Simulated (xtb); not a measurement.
xtb 6.7.1, GFN2-xTB: Zn(acac)(hfac)(OH2)2, 35 atoms. The geometry is a generated start, not checked to be a minimum at this level.

- run flags = --grad
- method = GFN2-xTB
- --acc = 1 (default)
- --etemp (K) = 300 (default)
- basis functions = 104
- valence electrons = 132

Charge 0 and multiplicity 1 are set for this test and not shown to be the ground state.

One run each on 1 thread. Values of broydamp tried: 0.02, 0.05, 0.1, 0.2, 0.4 (default), 0.6, 0.8, 1.

Question: Which value of broydamp needs the fewest SCC iterations, and what happens away from it?

Answer: Fewest SCC iterations, within one of each other: 0.2 with 13, 0.4 (default) with 12, 0.6 with 12, 0.8 with 13. The count rises to 19 at 0.02. All converge to one solution.

| broydamp | SCC iterations | end |
|---|---|---|
| 0.02 | 19 | same solution |
| 0.05 | 17 | same solution |
| 0.1 | 15 | same solution |
| 0.2 | 13 | same solution |
| 0.4 (default) | 12 | same solution |
| 0.6 | 12 | same solution |
| 0.8 | 13 | same solution |
| 1 | 14 | same solution |
